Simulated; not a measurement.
The parent structure is Pt in the fcc (Cu type) structure (space group Fm-3m, No. 225; relaxed with 0.1 eV smearing).

```
Pt
1.0
    0.00000     1.98603     1.98603
    1.98603     0.00000     1.98603
    1.98603     1.98603     0.00000
Pt
1
Direct
  0.00000   0.00000   0.00000
```

Cartesian axes are those of the cell as printed.

The values are results of PBE, PAW, 420 eV (no spin-orbit coupling), not measurements.

Strains are applied to the cell and any free atomic positions relax; under biaxial strain the out-of-plane vector relaxes too.

One change was made to it. Results:

The energy grows by 2.3 meV/atom; the shortest interatomic distance falls by 0.028 Å (2.809 Å → 2.781 Å).

### Question
Name the change that was made.
A) biaxial strain −3.00 %, plane normal [001], relaxed out of plane
B) biaxial strain +2.00 %, plane normal [001], relaxed out of plane
C) biaxial strain −1.50 %, plane normal [001], relaxed out of plane
D) biaxial strain −2.00 %, plane normal [001], relaxed out of plane
E) biaxial strain −1.00 %, plane normal [001], relaxed out of plane

### Answer
E, biaxial strain −1.00 %, plane normal [001], relaxed out of plane. For comparison, the energy relative to the base in the other runs: biaxial strain −3.00 %, plane normal [001], relaxed out of plane gives +23 meV/atom; biaxial strain −1.50 %, plane normal [001], relaxed out of plane gives +5.3 meV/atom; biaxial strain −2.00 %, plane normal [001], relaxed out of plane gives +9.8 meV/atom; biaxial strain +2.00 %, plane normal [001], relaxed out of plane gives +7.3 meV/atom.

No phonon test of stability was made. The final runs are not spin-polarised.
